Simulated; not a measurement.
Take MoS2 (space group R3m, No. 160; a = 3.153 Å, c = 17.991 Å (hexagonal axes); layered, stacked along the Cartesian z axis) as the base.

(Cell as relaxed with PBE-D3(BJ).)

Levels (PAW): PBE-D3(BJ) (420 eV, no spin-orbit coupling); r2SCAN+rVV10 (500 eV, no spin-orbit coupling).

Each level relaxes its own structure.

```
base                 PBE-D3(BJ)  r2SCAN+rVV10
-------------------  ----------  ------------
volume per atom        17.21 Å³      18.03 Å³
lattice parameter a     3.153 Å       3.175 Å
band gap                0.76 eV       1.02 eV
```

The change: electrons 5.0×10^21 cm⁻³, on a uniform background at fixed cell.

| quantity | PBE-D3(BJ) | r2SCAN+rVV10 |
|---|---|---|
| Fermi level relative to the doped band's edge (positive inside the band; to 0.05 eV) | +0.40 eV | … |
| gap character | indirect, T → k = (0, 0.182, -0.182) in the run's primitive reciprocal basis | … |
| gap between the host's bands | 0.72 eV | … |
| largest internal atomic displacement | 0.017 Å | … |
| shift of the gap caused by the change | -0.04 eV | … |

Problem. Predict the r2SCAN+rVV10 column.

Solution. 
- Fermi level relative to the doped band's edge (positive inside the band; to 0.05 eV), r2SCAN+rVV10: +0.30 eV
- gap character, r2SCAN+rVV10: indirect, T → Γ–S₀ (56 % along)
- gap between the host's bands, r2SCAN+rVV10: 1.00 eV
- largest internal atomic displacement, r2SCAN+rVV10: 0.010 Å
- shift of the gap caused by the change, r2SCAN+rVV10: -0.03 eV

PBE-D3(BJ)'s Fermi level from band edge lies 0.10 eV above r2SCAN+rVV10's; they agree on the gap character (both conduction minima lie on symmetry-equivalent Γ–S₀ lines, and their slightly different positions reflect the k-meshes, 22×22×22 and 21×21×21); PBE-D3(BJ)'s gap between the host's bands lies 0.273 eV below r2SCAN+rVV10's; PBE-D3(BJ)'s largest internal atomic displacement lies 0.0063 Å above r2SCAN+rVV10's. Neither level is exact; r2SCAN+rVV10 is the comparison here, not a measurement.

Charged cell with a jellium background: band edges are those of the host's band count, energies are not comparable with the neutral cell, and many-body gap narrowing is missing. No phonon test of stability was made.
